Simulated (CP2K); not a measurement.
## CP2K run on a sheet of ZrSe₂ (3 atoms in the cell): self-consistent single point

Method of the run: CP2K 2026.2 with PBE, GPW, DZVP-MOLOPT-SR-GTH basis, GTH-PBE potentials (GTH_POTENTIALS).

The input file:

```
&GLOBAL
  PROJECT run
  RUN_TYPE ENERGY_FORCE
  PRINT_LEVEL LOW
&END GLOBAL
&FORCE_EVAL
  METHOD Quickstep
  STRESS_TENSOR ANALYTICAL
  &DFT
    BASIS_SET_FILE_NAME BASIS_MOLOPT
    POTENTIAL_FILE_NAME GTH_POTENTIALS
    &QS
      METHOD GPW
      EPS_DEFAULT 1E-11
    &END QS
    &MGRID
      CUTOFF 500
      REL_CUTOFF 50
      NGRIDS 5
    &END MGRID
    &SCF
      SCF_GUESS ATOMIC
      EPS_SCF 1E-6
      MAX_SCF 100
      ADDED_MOS 5
      &DIAGONALIZATION
        ALGORITHM STANDARD
      &END DIAGONALIZATION
      &MIXING
        METHOD BROYDEN_MIXING
        ALPHA 0.2
        NBUFFER 8
        BETA 1.5
      &END MIXING
      &SMEAR ON
        METHOD FERMI_DIRAC
        ELECTRONIC_TEMPERATURE [K] 1160.45
      &END SMEAR
    &END SCF
    &KPOINTS
      SCHEME MONKHORST-PACK 7 7 1
    &END KPOINTS
    &XC
      &XC_FUNCTIONAL PBE
      &END XC_FUNCTIONAL
    &END XC
    &PRINT
      &MO
        EIGENVALUES T
        OCCUPATION_NUMBERS T
        NDIGITS 8
        FILENAME mo
        &EACH
          QS_SCF 0
        &END EACH
        ADD_LAST NUMERIC
      &END MO
      &MULLIKEN OFF
      &END MULLIKEN
    &END PRINT
  &END DFT
  &SUBSYS
    &CELL
      A 3.81260400 0.00000000 0.00000000
      B -1.90630200 3.30181200 0.00000000
      C 0.00000000 0.00000000 17.09987000
      PERIODIC XYZ
    &END CELL
    &COORD
      SCALED
      Zr      -0.01223400    -0.01975400     0.49823800
      Se       0.34786000     0.66934400     0.59238400
      Se       0.66437300     0.35041100     0.40937700
    &END COORD
    &KIND Zr
      BASIS_SET DZVP-MOLOPT-SR-GTH-q12
      POTENTIAL GTH-PBE-q12
    &END KIND
    &KIND Se
      BASIS_SET DZVP-MOLOPT-SR-GTH-q6
      POTENTIAL GTH-PBE-q6
    &END KIND
  &END SUBSYS
  &PRINT
    &FORCES ON
    &END FORCES
    &STRESS_TENSOR ON
    &END STRESS_TENSOR
  &END PRINT
&END FORCE_EVAL
```

Output, abridged:

```
 GLOBAL| Method name                                                        CP2K
 GLOBAL| Project name                                                        run
 GLOBAL| Run type                                                   ENERGY_FORCE

 TOTAL NUMBERS AND MAXIMUM NUMBERS

  Total number of            - Atomic kinds:                                   2
                             - Atoms:                                          3
                             - Shell sets:                                     3
                             - Shells:                                        18
                             - Primitive Cartesian functions:                 15
                             - Cartesian basis functions:                     59
                             - Spherical basis functions:                     52

  Maximum angular momentum of- Orbital basis functions:                        3
                             - Local part of the GTH pseudopotential:          2
                             - Non-local part of the GTH pseudopotential:      4

 SCF PARAMETERS         Density guess:                                    ATOMIC
                        max_scf:                                             100
                        max_diis:                                              4
                        eps_scf:                                        1.00E-06
                        eps_diis:                                       1.00E-01
                        eps_eigval:                                     1.00E-05
                        level_shift [a.u.]:                             0.000000
                        added MOs                                         5    0
                        Mixing method:                            BROYDEN_MIXING
                                                charge density mixing in g-space
                        Smear method:                                FERMI_DIRAC
                        Electronic temperature [K]:                       1160.5
                        Electronic temperature [a.u.]:                  3.67E-03
                        Accuracy threshold:                             1.00E-10
                        No outer SCF

 Extrapolation method: initial_guess

 Number of electrons:                                                         24
 Number of occupied orbitals:                                                 12
 Number of molecular orbitals:                                                17

 Number of orbital functions:                                                 52
 Number of independent orbital functions:                                     52

 SCF WAVEFUNCTION OPTIMIZATION

  Step     Update method      Time    Convergence         Total energy    Change
     1 NoMix/Diag. 0.20E+00      -     2.06714165       -66.3177153959 -6.63E+01
     2 Broy./Diag. 0.20E+00      -     0.02937439       -66.4268157667 -1.09E-01
     3 Broy./Diag. 0.20E+00      -     0.14272061       -66.2465718215  1.80E-01
     4 Broy./Diag. 0.20E+00      -     0.02020061       -66.0029779015  2.44E-01
     5 Broy./Diag. 0.20E+00      -     0.01420468       -66.0489807985 -4.60E-02
     6 Broy./Diag. 0.20E+00      -     0.00898693       -66.0605393171 -1.16E-02
     7 Broy./Diag. 0.20E+00      -     0.00339656       -66.0908840351 -3.03E-02
   [... 16 lines left out ...]
    24 Broy./Diag. 0.20E+00      -     0.00000143       -66.1281150973 -2.12E-05
    25 Broy./Diag. 0.20E+00      -     0.00000415       -66.1281287823 -1.37E-05
    26 Broy./Diag. 0.20E+00      -     0.00000102       -66.1281245783  4.20E-06
    27 Broy./Diag. 0.20E+00      -     0.00000108       -66.1281280573 -3.48E-06
    28 Broy./Diag. 0.20E+00      -     0.00000047       -66.1281265408  1.52E-06

  *** SCF run converged in    28 steps ***

  Electronic density on regular grids:        -24.0000000000       -0.0000000000
  Core density on regular grids:               23.9999999997       -0.0000000003
  Total charge density on r-space grids:       -0.0000000004
  Total charge density g-space grids:          -0.0000000004

  Overlap energy of the core charge distribution:               0.00000000004464
  Self energy of the core charge distribution:               -126.25418965999854
  Core Hamiltonian energy:                                     28.00344384270150
  Hartree energy:                                              42.21529723147116
  Exchange-correlation energy:                                -10.09254162036064
  Electronic entropic energy:                                  -0.00013633531051
  Fermi energy:                                                -0.05612400470320

  Total energy:                                               -66.12812654080737
  Total energy (extrapolated to T->0):                        -66.12805837315211

 ENERGY| Total FORCE_EVAL ( QS ) energy [hartree]            -66.128126100736822

 FORCES| Atomic forces [hartree/bohr]
 FORCES|   Atom     x               y               z               |f|
 FORCES|      1  8.34632915E-04  6.69389517E-03  1.32330137E-02   1.48531982E-02
 FORCES|      2 -5.45997533E-03  1.25481489E-03 -2.03002065E-03   5.95876454E-03
 FORCES|      3  4.62336160E-03 -7.94689561E-03 -1.11997730E-02   1.44901186E-02
 FORCES| Sum    -1.98081509E-06  1.81446085E-06  3.22006331E-06
 FORCES| Total atomic force                                       4.19341202E-06

 STRESS| Analytical stress tensor [bar]
 STRESS|                        x                   y                   z
 STRESS|      x       -1.06051024992E+03   1.96228963282E+03  -6.05218219660E+03
 STRESS|      y        1.96228963282E+03   3.94287764146E+03   5.39420034029E+03
 STRESS|      z       -6.05218219660E+03   5.39420034029E+03   5.25925199817E+03
 STRESS| 1/3 Trace                                             2.71387312990E+03
```

The run converged in 28 iterations.

The starting cell was generated: these elements placed on a structure prototype, without a prior relaxation; it need not be a known phase or ordering of this composition. Its atoms were displaced at random. Values carry the incompleteness of an atom-centred basis.
